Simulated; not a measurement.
# The (321) surface of diamond in its 1x1 cell, relaxed from an ideal cut (the real face may reconstruct), outermost plane spacing 0.48 Å in the ideal cut (in the relaxation 2 C–C bonds broke)

All values below come from HSE06, at the PBE geometry (plane waves to 420 eV, PAW).

Set-up: 50 atoms, 11.5 Å thick at the start; mesh 4x3x1; 0.025 eV smearing; dipole correction on; single point; on the structure that PBE left under its start's symmetry; no spin, no spin-orbit, no U.

```yaml
surface energy (mean of both faces): 6.22 J/m²
ionisation potential (bulk valence edge below the top vacuum level): 6.19 eV
electron affinity (the ionisation potential less the bulk band gap): 0.90 eV
gap_of_the_slab_on_its_k_mesh: 2.74 eV
highest_filled_level_below_the_top_vacuum_level: 6.15 eV
cost: about 30 core-minutes (a rough figure)
```
